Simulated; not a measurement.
The parent structure is W₂C (space group P-3m1, No. 164; a = 3.0343 Å, c = 4.6588 Å; relaxed with 0.1 eV smearing). Axes: x lies along a and z along c of the hexagonal cell.

Method: DFT with PBE-D3(BJ), PAW potentials and a 420 eV plane-wave cutoff, spin-orbit coupling left out, earlier PAW set.

The change: an isotropic linear strain of +1.88 %; the atoms relax in the strained cell.

**Question.** Predict the stress tensor and what it implies for the stiffness.

**Answer.** Stress of the strained cell less that of the base (GPa, compression positive):
```
  -15.7     0.0     0.0
    0.0   -15.7     0.0
    0.0     0.0   -17.7
```

Then B = −ΔP/(ΔV/V₀) with ΔV/V₀ = 0.0575 gives secant stiffness values (nonlinear terms included at this strain): B (at held cell shape, above the free-shape value) ≈ 285 GPa.

As a check, the harmonic strain energy −½ V₀ Δσ:ε is 36 meV/atom; the computed energy rise is 38 meV/atom.

Stability against distortions was not tested. All final runs are without spin polarisation.
